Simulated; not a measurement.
Consider a 9-atom supercell of HfO$_{2}$ in the fluorite structure (space group Fm-3m, No. 225; a = 5.0438 Å) at its relaxed geometry.

All numbers come from DFT with PBEsol, PAW potentials and a 420 eV plane-wave cutoff, scalar-relativistic without spin-orbit coupling.

Before the change:

The pressure comes out as 0.0 GPa.

It is then changed as follows: a neutral O interstitial (started 2.18 Å from the nearest host atom), atoms relaxed at fixed cell, starting from a slightly rattled geometry.

Question: What does the calculation give for the final site of the added atom after the change?

Answer: The final site of the added atom is 6 Hf at 2.48–2.59 Å (octahedral).

Question: How does this affect the pressure?

Answer: The pressure goes from zero to 12.9 GPa.

The octahedral site is a local minimum reached from this start. A split interstitial, in which the added O pairs with a lattice O as a closed-shell peroxide dumbbell, was not ruled out and may lie lower in energy. The cell is small, so the values are those of an ordered compound at a high defect concentration; dilute-limit values will differ. The defect cell is spin-polarised and ends with 2.0 μB. This is not the structure that HfO2 has at room temperature and ambient pressure.
